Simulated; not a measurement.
CdTe in the zinc blende type, held in plane at the (001) lattices named and relaxed along the normal at PBE; tensile side. Left out are strains over 5 %, unequal in-plane strains and gaps under 0.1 eV.

Values marked by level come from PBE (plane waves to 420 eV, PAW); HSE06 with spin-orbit coupling (plane waves to 420 eV, PAW). Geometries and values that name no level are of the first. Values not marked SOC have no spin–orbit coupling. HSE06 ran on meshes of its own (4×4×3); its edges and gaps are taken over the mesh and over extra points off it, mostly where PBE has its edges.

```
in-plane lattice of  in-plane strain (%)  HSE06+SOC gap (eV)
-------------------  -------------------  ------------------
InSb                              0.3700                1.11
CdTe +1 %                          1.010            withheld
MgTe +3 %                          1.330                1.06
InSb +1 %                          1.370                1.05
CdTe +2 %                          2.010                1.02
InSb +2 %                          2.370                1.00
CdTe +3 %                          3.010                0.97
```

**Question.** Fit y = a + b x to the rows shown by least squares, with x the second column and y the third, and predict the withheld row.

**Answer.** The fit gives a = 1.128 and b = -0.0533, with a root-mean-square miss of 0.003 on the rows shown. At x = 1.010 it predicts 1.07; the run gives 1.07, a miss of 0.00.
